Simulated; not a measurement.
A set of cells, compared by their Bader charge of B.

Cell A: a slab of SiO2 (quartz, P3₂21) cut along (0001), 68 atoms, hexagonal cell of 9.84 Å (83.8 Å²), symmetry P1 within 0.02 Å, 10.2 Å thick under 17 Å of vacuum, in-plane vectors held at the crystal's; planes from bottom to top: H8O8 | Si4 | O4 × 2 | Si4 | O8 | Si4 | O4 × 2 | Si4F4 | F4 | BCl3, its two faces unlike (dipole correction applied); added, foreign or displaced atoms, above the top plane and within the planes: four times F bound to 1 Si at 1.59 Å; four times F bound to 1 Si at 1.58 Å; six times H bound to 1 O at 0.99 Å; two times H bound to 1 O at 0.98 Å; BCl3 with no bond to the solid; spin state with PBE: run without spin, k-point mesh 3×3×1.
```xyz
68
Lattice="9.8351 0.0000 0.0000 -4.9175 8.5174 0.0000 0.0000 0.0000 26.8896" Properties=species:S:1:pos:R:3 pbc="T T T"
Si    -1.2346     2.0161     9.9852
Si     2.3442    -0.0214    11.8362
Si    -1.0245     2.0192    15.4042
Si     1.4674     2.3375    13.6365
Si    -3.7224     6.3086    10.0031
Si    -0.1140     4.2125    11.8187
Si    -3.4747     6.2514    15.4221
Si    -1.0081     6.5472    13.6174
Si     3.6529     2.0482    10.0027
Si     7.2665    -0.0501    11.8134
Si     3.9078     1.9947    15.4134
Si     6.3683     2.2779    13.6022
Si     1.2215     6.2715     9.9817
Si     4.8074     4.2366    11.8316
Si     1.4387     6.2884    15.4141
Si     3.9264     6.5940    13.6364
O      0.1203     1.5052     9.2288
O      7.9219     0.6142    10.4810
O      7.5996     2.8594     8.9944
O     -0.9708     2.9311    11.3165
O     -3.4809     7.2620    11.3005
O      1.4338     1.0867    12.5926
O      3.0273     0.6361    10.5116
O     -1.4552     7.9205    12.8685
O      7.8731     2.4950    14.1721
F      8.4088     0.5637    15.8902
O      0.5051     1.9951    14.8988
F     -1.2069     3.0001    16.6264
O      2.9640     2.5717    14.2270
O      1.0264     3.7013    12.8675
O     -2.3212     5.9368     9.2193
O      5.4922     4.8925    10.5067
O      5.0179     7.0495     9.0227
O     -1.0579     5.3075    12.5621
O      0.5325     4.8767    10.4811
O      5.4196     6.8313    14.2351
F      5.8966     4.7904    15.8322
F     -3.5806     7.1594    16.7091
O     -1.9575     6.1880    14.8851
O      0.4930     6.7777    14.1937
O      2.5611     2.7895     9.0189
O      3.8956     3.0060    11.2964
O      5.0534     1.6700     9.2213
O      6.3106     1.0446    12.5403
O      1.4977     7.1823    11.3123
O      3.4808     7.9601    12.8738
O      5.4210     1.9103    14.8682
F      3.4301     0.5428    15.8411
F      3.8256     2.9207    16.6864
O      5.9237     3.6579    12.8638
O      2.5723     5.7554     9.2201
O      0.2225     7.1229     8.9954
O      3.9014     5.3489    12.5862
O      2.9611     6.2364    14.8921
F      1.2904     7.2637    16.6451
F      1.0156     4.8353    15.8959
H      0.9142     2.0743     9.0827
H      6.6662     2.5388     8.9858
H     -2.2137     4.9721     9.0582
H      5.0392     8.0343     9.0161
H      2.5843     3.7745     9.0111
H      5.1593     0.7048     9.0619
H      3.3670     6.3241     9.0770
H     -0.7116     6.8035     8.9856
Cl     2.7312     5.0601    19.0415
B      1.2330     4.1602    19.0540
Cl     1.2610     2.4182    18.9118
Cl    -0.2862     5.0025    19.2240
```

Cell B: a slab of SiO2 (quartz, P3₂21) cut along (0001), 68 atoms, hexagonal cell of 9.84 Å (83.8 Å²), symmetry P1 within 0.02 Å, 10.9 Å thick under 17 Å of vacuum, in-plane vectors held at the crystal's; planes from bottom to top: H8O8 | Si4 | O4 × 2 | Si4 | O8 | Si4 | O4 × 2 | Si4F4 | ClF3 | F | BCl | Cl, its two faces unlike (dipole correction applied); added, foreign or displaced atoms, above the top plane and within the planes: four times F bound to 1 Si at 1.59 Å; three times F bound to 1 Si at 1.58 Å; five times H bound to 1 O at 0.99 Å; three times H bound to 1 O at 0.98 Å; Cl bound to 1 Si at 2.02 Å; BCl2F with no bond to the solid; spin state with PBE: run without spin, k-point mesh 3×3×1.
```
CELL_PARAMETERS angstrom
      9.83509     0.00000     0.00000
     -4.91754     8.51744     0.00000
      0.00000     0.00000    28.06350
ATOMIC_POSITIONS crystal
  Si 0.98282 0.22746 0.35837
  Si 0.22812 0.98737 0.42414
  Si 0.00071 0.21839 0.55222
  Si 0.27559 0.26354 0.48843
  Si 0.98314 0.72997 0.35875
  Si 0.22457 0.48455 0.42408
  Si 0.00400 0.72560 0.55202
  Si 0.27110 0.75846 0.48802
  Si 0.48305 0.22980 0.35890
  Si 0.72613 0.98506 0.42351
  Si 0.50360 0.22461 0.55203
  Si 0.77323 0.25870 0.48835
  Si 0.48240 0.72638 0.35866
  Si 0.73023 0.48629 0.42394
  Si 0.50560 0.72509 0.55075
  Si 0.77794 0.76391 0.48733
  O  0.09046 0.16622 0.33201
  O  0.82946 0.06404 0.37569
  O  0.93303 0.32741 0.32257
  O  0.06229 0.33427 0.40601
  O  0.06382 0.84239 0.40486
  O  0.20085 0.11840 0.45059
  O  0.33737 0.06351 0.37709
  O  0.30682 0.91999 0.46145
  O  0.93864 0.28519 0.50950
  F  0.87155 0.04120 0.56344
  O  0.15673 0.22032 0.53333
  O  0.44175 0.29171 0.50953
  O  0.31008 0.42424 0.46152
  O  0.10426 0.68809 0.33031
  O  0.83899 0.56240 0.37678
  O  0.91282 0.81574 0.32425
  O  0.19222 0.61279 0.45049
  O  0.32991 0.56323 0.37658
  O  0.94335 0.79203 0.50902
  F  0.87074 0.55479 0.56707
  F  0.04763 0.83441 0.59737
  O  0.15469 0.71707 0.53348
  O  0.43741 0.78477 0.50818
  O  0.41426 0.31739 0.32461
  O  0.56555 0.34114 0.40508
  O  0.60272 0.18640 0.33028
  O  0.69539 0.11290 0.45082
  O  0.56297 0.83505 0.40588
  O  0.81332 0.92396 0.45995
  O  0.65436 0.21713 0.53316
  F  0.37105 0.05295 0.56681
  F  0.54540 0.33128 0.59781
  O  0.80953 0.41991 0.46138
  O  0.58951 0.66442 0.33228
  O  0.43180 0.82524 0.32270
  O  0.70283 0.61769 0.44996
  O  0.65701 0.72019 0.53161
  F  0.54818 0.83844 0.59520
  F  0.37851 0.55472 0.56811
  H  0.20468 0.23285 0.32683
  H  0.81943 0.29021 0.32200
  H  0.05902 0.57486 0.32456
  H  0.97208 0.93133 0.32410
  H  0.47409 0.43307 0.32458
  H  0.55749 0.07314 0.32466
  H  0.70355 0.73108 0.32678
  H  0.31824 0.78858 0.32229
  Cl 0.03925 0.34209 0.61292
  F  0.70707 0.67765 0.64156
  B  0.69102 0.75979 0.67639
  Cl 0.51611 0.67478 0.70891
  Cl 0.84511 0.94813 0.68894
```

All numbers come from an electronic-structure code, plane waves with PAW, the program's default PAW set, cutoff 420 eV. The structures are at rest with PBE+D3(BJ), within the held lattices; other levels are single points on them. Neutral cells; Fermi-Dirac smearing of at most 0.05 eV in the solids, energies taken to zero width. The lattices are those relaxed with PBE+D3(BJ), so at other levels the solids can be strained. Larger cells are relaxed on a coarser mesh till forces fall under 0.03 eV/Å, which some starts already meet. Cells are local rest points, mostly with their start's symmetry. No correction for cell size. A dispersion term ran beside these levels; it doesn't touch the electrons. Electrons of density maxima off the nuclei are shared among the atoms. Mean over the atoms, with the range where they differ; positive means electrons lost.

Question: Predict the Bader charge of B (e) of each cell with PBE.

Answer: 
```json
[
 {"system": "A", "PBE": "1.99"},
 {"system": "B", "PBE": "2.16"}
]
```

With PBE the value of B exceeds that of A by 0.17 e.
